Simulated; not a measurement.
The starting structures come from a database of crystals and need not be the phases stable at ambient conditions.

By PBEsol, the system below comes out a metal.

A figure of merit of an interconnect metal is its ballistic conductance per area.

Given:

```xyz
4
Lattice="4.3530 0.0000 0.0000 1.0855 4.2155 0.0000 1.6338 -2.1078 2.6668" Properties=species:S:1:pos:R:3 pbc="T T T"
Mn     2.1765     0.0000     1.3334
Mn     4.8958     2.1078     1.3334
Mn     2.7193     2.1078     0.0000
Ga     0.0000     0.0000     0.0000
```

Space group of this cell: I4/mmm. The cell is taken as given; by PBEsol its mean pressure is -9.4 GPa.

Signs of the converged moments (0: under 0.4 μB), in the order of the atoms: + + + 0.

The current flows along the normal of the first two printed cell vectors, the (110) plane of the conventional cell. No spin-orbit coupling; the value is a mean over 0.1 eV about the Fermi level. The run is spin-polarised; the ferromagnetic order is imposed and was not compared with others.

### Question
Predict the ballistic conductance per area from PBEsol.

### Answer
0.61 × 10¹⁵ S/m² for both spins, 0.29 from spin up and 0.32 from spin down (polarisation -6 %).
